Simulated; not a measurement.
Input:

End structure of H on the 1x1 (101) surface of tetragonal ZrO2 (a metastable polymorph) (cut with top plane O), one in a 2x1 cell, started at the site 'top O':

```xyz
37
Lattice="7.2421 0.0000 0.0000 0.0000 6.4048 0.0000 0.0000 0.0000 27.0000" Properties=species:S:1:pos:R:3 pbc="T T T"
O      1.8105     3.1682     9.6942
O      5.4316     3.1682     9.6942
O      0.0000     0.4037     9.8739
O      3.6210     0.4037     9.8739
Zr     0.0000     4.3293    10.6656
Zr     3.6210     4.3293    10.6656
Zr     1.8105     1.2871    10.4884
Zr     5.4316     1.2871    10.4884
O      1.8105     5.2755    11.1661
O      5.4316     5.2755    11.1661
O      0.0000     2.4974    11.5008
O      3.6210     2.4974    11.5008
O      1.8105     1.0534    12.6117
O      5.4316     1.0534    12.6117
O      0.0000     4.6585    12.8579
O      3.6210     4.6585    12.8579
Zr     0.0000     2.3253    13.5559
Zr     3.6210     2.2314    13.5505
Zr     1.8208     5.5621    13.4529
Zr     5.4213     5.5621    13.4529
O      1.8250     3.1847    14.1269
O      5.4171     3.1847    14.1269
O      0.0000     0.4681    14.3616
O      3.6210     0.3029    14.4007
O      1.6077     5.3729    15.5543
O      5.6344     5.3729    15.5543
O      0.0000     2.5823    15.9409
O      3.6210     2.3537    15.8468
Zr     0.0000     0.3557    16.4385
Zr     3.6210     0.1785    16.5111
Zr     1.9440     3.5000    16.3062
Zr     5.2981     3.5000    16.3062
O      1.8508     1.0114    17.2002
O      5.3912     1.0114    17.2002
O      0.0000     4.7798    17.5929
O      3.6210     4.5793    17.2657
H      0.0000     4.8211    18.5626
```

Set-up: 37 atoms, 7.6 Å thick at the start under the adsorbate (thin: gaps and levels are the slab's own); mesh 2x3x1; 0.01 eV smearing; dipole correction on; single point; on the structure that PBE left under its start's symmetry; spin-polarised, no spin-orbit, no U, no dispersion correction. The starting moment vanished. The program's check for a lower electronic state was not made.

A negative adsorption energy means that the adsorbate is more stable on the surface than in its reference.

### Question
Predict the adsorption energy against ½ H2(g) at the same level from the program with HSE06, at the PBE geometry and the start's symmetry.

### Answer
1.31 eV

### Question
Estimate the change of the step from the bottom to the top vacuum level, against the clean slab that HSE06, at the PBE geometry and the start's symmetry returns for this input.

### Answer
-0.98 eV
